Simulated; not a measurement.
The slab is beta-cristobalite SiO2(111) with single silanols, 2x2 cell, lowest Si atoms H-capped and held; cell 10.3 x 10.3 Å at 60°; in-plane lattice constant set by hand; about 7 Å thick over its heavy atoms, 24 atoms held. The numbers are results of PBE-D3(BJ) (plane waves to 420 eV, PAW), not measurements. Sampling: 1x1x1 k points. The slab states were run without spin polarisation. A thicker slab, a larger cell or a denser mesh can move such energies by a tenth of an eV or more. Energies are static: no zero-point or thermal part. Relaxed states are local minima reached from one prepared geometry each.

End state of this step: NH3 replaces an OH group, which becomes water. Atoms near the product:

```
atom     x (Å)   y (Å)   z (Å)
------  ------  ------  ------
Si(0)   10.269   0.061   7.663
Si(8)    5.140   0.092   7.623
Si(9)    7.719   1.554   6.583
Si(12)   7.419   4.505   7.638
O(18)    9.223   1.146   7.025
O(34)    6.620   0.741   7.470
O(36)    7.542   3.169   6.708
O(48)    9.917  -0.237   9.214
H(49)    9.201   0.328   9.622
O(50)    7.879   1.254  10.240
H(51)    7.777   2.168   9.874
O(54)    5.019  -0.176   9.245
H(55)    4.132  -0.119   9.627
N(a0)    7.661   4.062   9.303
H(a1)    7.049   0.806   9.993
H(a2)    8.576   4.321   9.673
H(a3)    6.951   4.426   9.937
```

Task: What energy does it take to move H2O into the gas, one a cell, with the surface relaxed behind it, and what are its closest contacts before it leaves?

Result: 0.79 eV. Hydrogen-bond contacts: O(50)...H(49) 1.73 Å, H(51)...N(a0) 1.98 Å.

The cristobalite slab is an idealised model of a hydroxylated silica surface, not a relaxed bulk phase.
